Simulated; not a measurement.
zinc blende HgSe, (111) cell, strained to CdS (held in plane at the lattice of CdS): strain -5.33 and -5.33 % in plane, +4.65 % along the normal after relaxing.

```xyz
6
Lattice="4.1908 0.0000 0.0000 -2.0954 3.6293 0.0000 0.0000 0.0000 11.3470" Properties=species:S:1:pos:R:3 pbc="T T T"
Hg     0.0000     0.0000     0.0935
Se     0.0000     0.0000     2.7433
Hg     0.0000     2.4196     3.8758
Se     0.0000     2.4196     6.5256
Hg     2.0954     1.2098     7.6581
Se     2.0954     1.2098    10.3079
```

Methods: PBE (plane waves to 420 eV, PAW); PBE with spin-orbit coupling (plane waves to 420 eV, PAW); HSE06 (plane waves to 420 eV, PAW). Geometries and values that name no level are of the first. Values not marked SOC have no spin–orbit coupling. Its k-point mesh 9×9×3, Fermi–Dirac width 0.01 eV. HSE06 ran on meshes of its own (6×6×2); its edges and gaps are taken over the mesh and over extra points off it, mostly where PBE has its edges.

All levels ran on one geometry.

| level | mesh | gap (eV) | valence edge over the mean potential (eV) | conduction edge (eV) |
|---|---|---|---|---|
| PBE | 9×9×3 | under 0.05 | – | – |
| HSE06 | 6×6×2 | [?] | – | – |
| PBE+SOC | 9×9×3 | under 0.05 | – | – |

Problem. Complete the blanks.

Solution. 
- HSE06, gap (eV): under 0.05
